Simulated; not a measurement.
A self-consistent single point of Fe2O3 (R-3c, 10 atoms in the cell) with the unnamed code

Method of the run: revPBE+U, harder PAW files (source: dft) made with PBE (plane waves; the unnamed code).

This input was run:

Unnamed-code input:
```yaml
crystal:
  lattice:
    - [2.513362, 1.451090, 4.532663]
    - [-2.513362, 1.451090, 4.532663]
    - [0.000000, -2.902180, 4.532663]
  atoms:
    - { symbol: Fe, position_ang: [0.000000, 0.000000, 11.623833], spin: 4.0 }
    - { symbol: Fe, position_ang: [-0.000000, -0.000000, 1.974156], spin: 4.0 }
    - { symbol: Fe, position_ang: [0.000000, -0.000000, 8.773151], spin: 4.0 }
    - { symbol: Fe, position_ang: [-0.000000, 0.000000, 4.824838], spin: 4.0 }
    - { symbol: O, position_ang: [-0.767581, 1.572691, 5.665829] }
    - { symbol: O, position_ang: [0.767581, -1.572691, 7.932160] }
    - { symbol: O, position_ang: [-0.978200, -1.451090, 5.665829] }
    - { symbol: O, position_ang: [0.978200, 1.451090, 7.932160] }
    - { symbol: O, position_ang: [1.745781, -0.121601, 5.665829] }
    - { symbol: O, position_ang: [-1.745781, 0.121601, 7.932160] }
kpoints:
  mp_grid: { grid: [4, 4, 4] }
hamiltonian:
  xc: revpbe
  pseudopotentials: { kind: paw, source: dft }
  hubbard: { sites: [{ species: Fe, l: d, u_eff: 5.3 }] }
magnetization:
  spin_polarized: true
scf:
  occupations: { method: cold, width: 0.2 }
output:
  forces: true
  eigenvalues: true
  stress: true
```

Output, abridged:

```
WARN basis.ecutwfc = 930 eV, the default
WARN dft: RAYON_NUM_THREADS=1 ignored (pool sized by the plan → 1); use --threads N
Fe: projections on atomic orbitals take those of the free atom [Ne] 3s2 3p6 3d6 4s2, of charge +0.00 (hamiltonian.pseudopotentials.projection_atoms) …
O: projections on atomic orbitals take those of the free atom [He] 2s2 2p4, of charge +0.00 (hamiltonian.pseudopotentials.projection_atoms) …
Pseudopotentials: kind: paw
Pseudopotential: Fe, paw, valence charge 16
Pseudopotential: O, paw, valence charge 6
Crystal: 10 atoms, lattice volume = 99.187 Å³
Basis set: ecut = 930 eV, 6407 PW (Γ), exchange–correlation on 120×120×120 points (8 copies of the dense FFT grid, shifted against one another)
Bands: 70, of which v1, the nominal top of the filled ones, is band 50 counted from 1 (49 counted from 0)
Symmetry: 12 space group operations
Space group: R-3c (ITA 167), of the structure as read, at distance tolerance 4.6e-5 Å
Magnetic group: BNS 167.103 (UNI 1333), of the structure as read, at distance tolerance 4.6e-5 Å
k-points: 13 of 64
PAW frozen core: Fe, regenerated for the run's functional, and the local potential with it
PAW frozen core: O, regenerated for the run's functional, and the local potential with it
Initial density: superposition of atomic densities (chi_scale 0.1, normalization cell, long waves kept (reshape's long-wave potential 0.00 eV rms))
Starting moments: Σ|m| = 16 μB on 4 of 10 sites
Initial wavefunctions: pseudopotential atomic-orbital guess
Eigensolver: davidson
Functional: x = revpbe(κ = 1.245, μ = 0.2195149727645171), c = pbe(β = 0.06672455060314922)
SCF iter   1: F=—  HF=-21344.401406 eV  |F-HF|=—  |Δ(HF+E_count)|=         —  Δρ=9.58e-2 (↑9.58e-2 ↓4.39e-2)  dr2=3.72e0  dr2_m=3.70e0  M=19.375 μB ∫|m|=19.375 μB  β_m=1.00  ethr=3.10e-3  ⟨swp⟩=5.1  Hψ=5982  notcnv=0  defer=17
all-band conjugate gradients solve this SCF's bands
preconditioner: auto → Kerker (q_TF=auto, 2.732 Å⁻¹)
spin=Collinear: Kerker preconditioning applied to the charge; magnetization (m = ρ↑ − ρ↓) channel mixes plain (no charge-response kernel on spin).
SCF iter   2: F=—  HF=-21344.734001 eV  |F-HF|=—  |Δ(HF+E_count)|=   3.33e-1  Δρ=3.71e-2 (↑3.71e-2 ↓2.07e-2)  dr2=1.75e0  dr2_m=2.85e-1  M=19.999 μB ∫|m|=19.999 μB  β_m=1.00  ethr=3.10e-3  ⟨swp⟩=2.3  Hψ=2837  notcnv=0  defer=185
preconditioner: auto → Resta (q_TF=auto, 2.732 Å⁻¹)
   [... lines left out ...]
Mixer restart at iter 12: flushing history
iteration 12: the input's own smearing fills from here on; a Gaussian of 0.2 eV has filled iterations ahead of it
SCF iter  13: F=—  HF=-21345.458407 eV  |F-HF|=—  |Δ(HF+E_count)|=   2.90e-6  S|Δr|=   1.13e-7  Δρ=2.16e-5 (↑2.16e-5 ↓1.90e-5)  dr2=1.56e-6  dr2_m=1.76e-8  M=20.000 μB ∫|m|=20.000 μB  β_m=0.85  ethr=2.65e-9  ⟨swp⟩=2.0  Hψ=2923  notcnv=0  defer=187
SCF iter  14: F=—  HF=-21345.458407 eV  |F-HF|=—  |Δ(HF+E_count)|=   5.82e-7  S|Δr|=   8.38e-8  Δρ=2.73e-5 (↑1.29e-5 ↓2.73e-5)  dr2=1.30e-6  dr2_m=8.28e-8  M=20.000 μB ∫|m|=20.000 μB  β_m=0.78  ethr=1.56e-9  ⟨swp⟩=2.0  Hψ=2921  notcnv=0  defer=187
SCF iter  15: F=-21345.458408 eV  HF=-21345.458408 eV  |F-HF|=6.19e-9  |Δ(HF+E_count)|=   3.48e-7  S|Δr|=   7.28e-8  Δρ=4.96e-6 (↑4.44e-6 ↓4.96e-6)  dr2=6.27e-8  dr2_m=6.74e-10  M=20.000 μB ∫|m|=20.000 μB  ethr=1.00e-10  ⟨swp⟩=9.4  Hψ=8978  notcnv=0
SCF 1 converged in 15 iterations: F = -21345.458408 eV  dr2 = 6.27e-8
WARN: an SCF from antiferromagnetic starting moments (-4.11, -4.11, 4.11, 4.11, 0.00, 0.00, 0.00, 0.00, 0.00, 0.00 Bohr magnetons, atom by atom) was not made, …
Stability not checked (fill_not_monotonic)
SCF converged after 15 iterations
Magnetization: 20.0000 μB (60.0000 up, 40.0000 down)
Absolute magnetization: 20.0000 μB (∫|ρ↑−ρ↓|, with the PAW one-centre terms)
Spin contamination: 0.0122 ħ² per cell (⟨S²⟩ above its minimum at these occupations)
Per-site moments (μB) at R_I (Å): [(3.953968025598831, 0.8009091674494881), (3.953968025598834, 0.8009091674494879), (3.953968025598833, 0.8009091674494884), (3.953968025598831, 0.8009091674494886), (0.3677993580347133, 0.8009091674494881), [...]
Free energy (F): -21345.458408 eV
F+E_penalty+E_count: -21345.458411 eV  (lagrangian_ev)
Harris-Foulkes:  -21345.458408 eV  (|F-HF|=6.19e-9)
Internal energy: -21345.458408 eV  (E = F + TS)
E sigma→0 (E₀):  -21345.458408 eV
Entropy (-TS):   0.000000 eV (0.000 meV/atom)
Fermi energy:    12.687545 eV
Step filling:    the computed levels leave a gap of 1.4024 eV = 7.0 smearing widths
--- Per-component energies (eV) ---
  E_band       = -1344.602534
  E_kinetic    = 3805.407509
   [... lines left out ...]
       -0.000000      24.066523      -0.000000
        0.000000      -0.000000      20.600750
  P = ⅓ Tr σ = 22.9113 GPa (229.113 kbar)
  The stress holds the Pulay correction. Without it, at fixed plane waves, as pw.x and ABINIT print it: P = 22.8997 GPa
--- Band table (eV; the first three rows and the last of 26) ---
  k-point 0 ↑: bands = ["-80.1569", "-80.1543", "-80.1533", "-80.1505", "-46.0780", "-46.0715", "-46.0600", "-46.0600", "-46.0577", "-46.0577", "-46.0458", "-46.0454", "-46.0379", "-46.0379", "-46.0339", "-46.0339", "-7.7372", "-6.3561", "-6.3561", [...]
  k-point 1 ↑: bands = ["-80.1564", "-80.1544", "-80.1537", "-80.1511", "-46.0773", "-46.0721", "-46.0602", "-46.0596", "-46.0581", "-46.0544", "-46.0467", "-46.0459", "-46.0387", "-46.0364", "-46.0363", "-46.0336", "-7.5048", "-6.4095", "-6.3324", [...]
  k-point 2 ↑: bands = ["-80.1553", "-80.1553", "-80.1527", "-80.1527", "-46.0745", "-46.0745", "-46.0605", "-46.0605", "-46.0546", "-46.0546", "-46.0455", "-46.0455", "-46.0401", "-46.0401", "-46.0341", "-46.0341", "-6.9410", "-6.9410", "-6.3092", [...]
  k-point 12 ↓: bands = ["-75.0463", "-75.0463", "-75.0414", "-75.0414", "-41.0654", "-41.0654", "-41.0407", "-41.0407", "-41.0407", "-41.0407", "-41.0355", "-41.0355", "-41.0097", "-41.0097", "-41.0097", "-41.0097", "-6.3100", "-6.3100", "-5.2537", [...]
Occupation matrices written to occupation_matrices
```

The run converged in 15 iterations.

The starting cell comes from a database of computed structures (which also holds hypothetical and non-ambient phases and stackings), without a prior relaxation at this level. Its lattice was rescaled by a random factor within 2.5 % of one. The magnetic order is ferromagnetic, as in the typed start, whereas real hematite is antiferromagnetic, so the energy, gap and pressure here are not those of its ground state. With U or open f shells several self-consistent states can exist. The program warned that, by what it read of turns of the moments, another magnetic order lies lower. With a pressure of about 23 GPa the cell is away from its equilibrium volume at this level. The unnamed code's pressure includes its estimate of the finite-basis (Pulay) stress.

These are the values that this program gave, and no reference: magnets with a U can end in a higher state.

Cost on one core of a shared machine: roughly 50 s.
